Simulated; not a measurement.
## One Al atom replaced by Zn at boundaries of Al (fcc)

All values below come from PBE (plane waves to 420 eV, PAW).

One solute atom a bicrystal cell (high coverage), four sites near a boundary against the site farthest from both (only 3.8 to 5.0 Å away); the lowest of the four is given, negative where the solute is drawn in.

Spin-orbit coupling is left out.

| boundary | segregation energy (eV) |
|---|---|
| Σ19 (331) [1-10] symmetric tilt | -0.11 |
| Σ17 (223) [1-10] symmetric tilt | -0.042 |
| Σ5 (310) [001] symmetric tilt | -0.17 |
| Σ11 (113) [1-10] symmetric tilt | -0.070 |
| Σ9 (221) [1-10] symmetric tilt | ? |
| Σ3 (112) [1-10] symmetric tilt | -0.086 |

Problem. Fill in the missing entry.

Solution. 
- Σ9 (221) [1-10] symmetric tilt, segregation energy (eV): -0.14
